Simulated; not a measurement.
A bare Ag wire along [100], 13 atoms a period, stretched and compressed along its axis from its relaxed period of 2.937 Å, atoms relaxed at each length.

The numbers are results of PBE (plane waves to 420 eV, PAW), not measurements. Mesh 1×1×16. No spin polarisation. One-dimensional cell, images about 11 Å apart. An idealised model, cut from the bulk lattice. It keeps the symmetry and period of its start, so it need not be a minimum against all distortions. Values not marked SOC lack spin–orbit coupling. Buckling under compression is shut out by symmetry and the short period. Energies are free energies at a Fermi–Dirac width of 0.05 eV, from the unstrained cell.

```tsv
strain (%)	energy (meV a period)	axial force (nN)
-3.0	+46	-1.61
-1.5	+14	-0.88
0.0	0	-0.02
+1.5	+14	+0.98
+3.0	+51	+1.67
+6.0	+160	+1.97
```
